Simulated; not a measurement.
Take CdSe in the wurtzite structure (space group P6_3mc, No. 186) as the base.

Space group P6₃mc (No. 186); a = 4.3397 Å, b = 4.3397 Å, c = 7.0783 Å, α = 90.00°, β = 90.00°, γ = 120.00°

| atom | site | symmetry | x | y | z |
|---|---|---|---|---|---|
| Cd | 2b | 3m. | 0.6667 | 0.3333 | 0.0005 |
| Se | 2b | 3m. | 0.3333 | 0.6667 | 0.1247 |

Calculations: unnamed code, r2SCAN, PAW, cutoff 500 eV, without spin-orbit coupling, earlier PAW set.

One change was made to it. Results:

The band gap shrinks by 0.90 eV (1.10 eV → 0.20 eV); the shortest interatomic distance drops by 0.214 Å (2.655 Å → 2.441 Å).

Problem. Which of these changes matches the shifts?
A) Cd → Si
B) Se → W
C) Se → Rh

Solution. A, Cd → Si. For comparison, the band gap in the other runs: Se → W gives zero; Se → Rh gives zero.

With W present, leaving out spin-orbit coupling can change the band edges. Stability against distortions was not tested. As relaxed here, SiSe, CdW and CdRh are hypothetical phases, not in the database extracts checked. All final runs are without spin polarisation. SiSe, CdW (to P6_3/mmc) and CdRh (to P6_3/mmc) changed shape or symmetry markedly on relaxing and may have left the parent's structure type. CdRh has a high density of states at the Fermi level and may be magnetic at this level. The zero or small gap of SiSe can change with the level of theory.
